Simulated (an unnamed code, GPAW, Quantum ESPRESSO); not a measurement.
## NaLu3 (Fm-3m, 4 atoms in the cell) computed with different codes at matched settings

Self-consistent single point, at a second geometry (lattice scaled by 0.98). First geometry:

```xyz
4
Lattice="0.0000 3.8844 3.8844 3.8844 0.0000 3.8844 3.8844 3.8844 0.0000" Properties=species:S:1:pos:R:3 pbc="T T T"
Na     0.0000     0.0000     0.0000
Lu     1.9422     1.9422     1.9422
Lu     5.8267     5.8267     5.8267
Lu     3.8844     3.8844     3.8844
```

Shared settings, as the unnamed code writes them: kpoints.mp_grid.grid = 8 8 8; scf.occupations.method = gaussian; scf.occupations.width = 0.1 eV. Potentials and cutoffs stand in the table.

```
code                                                                      model  ΔF from the first geometry (meV/atom)  pressure (GPa)  cutoff
----------------  -------------------------------------------------------------  -------------------------------------  --------------  ------
Quantum ESPRESSO                 LDA (PZ), PSlibrary PAW (LDA) pseudopotentials                                  -29.8           -2.02   75 Ry
unnamed                                     LDA (PW92), PAW files made with PBE                                  -31.7           -2.04  420 eV
GPAW              LDA (Perdew-Wang 92), GPAW PAW datasets LDA (gpaw-data 1.0.1)                                  -30.4           -1.86  850 eV
```

On the unnamed code's run: spin-orbit coupling is off.

The spread over the programs that give each value: ΔF from the first geometry within 1.9 meV/atom; pressure within 0.18 GPa.

The unnamed code's pressure is given at a fixed set of plane waves, as the other plane-wave codes print theirs; with its correction for the finite basis it is -2.00 GPa. The same LDA comes in different parametrisations, which differ slightly.

The starting cell comes from a database of computed structures (which also holds hypothetical and non-ambient phases and stackings), without a prior relaxation at this level. For this run, on top of that: lattice scaled by 0.98.

Left out of this page: Elk and FLEUR (not drawn, or without a comparable value).

Keys are those of the unnamed code.
